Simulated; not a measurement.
System: antifluorite Rb₂S. Method: r²SCAN (PAW).

Numerical settings: plane-wave cutoff 560 eV, 8×8×8 k mesh, Fermi–Dirac smearing 0.01 eV, scalar-relativistic PAW data made under PBE.

Energies at three volumes about the minimum:

```csv
V (Å³/atom),E − E_lowest (meV/atom)
38.313,0.89
39.095,0.00
39.877,0.83
```

Question: Fit a parabola by hand: where is the minimum, what lattice constant follows, and what is the bulk modulus?

Answer: Slopes: (0.00 − 0.89)/(39.095 − 38.313) = -1.138 and (0.83 − 0.00)/(39.877 − 39.095) = 1.061 meV/Å³. Curvature E″ = 2 × (1.061 − (-1.138))/(39.877 − 38.313) = 2.812 meV/Å⁶. From the middle of the first interval, the slope vanishes at V0 = 38.7040 − (-1.138)/2.812 = 39.109 Å³/atom. B = V0 E″ = 39.109 × 2.812 meV/Å³ × 0.1602 GPa per meV/Å³ = 17.6 GPa. With 12 atoms in the cube, a = (12 × 39.109)^(1/3) = 7.771 Å. The full Birch–Murnaghan fit to all volumes gives V0 = 39.094 Å³/atom and B0 = 17.5 GPa.
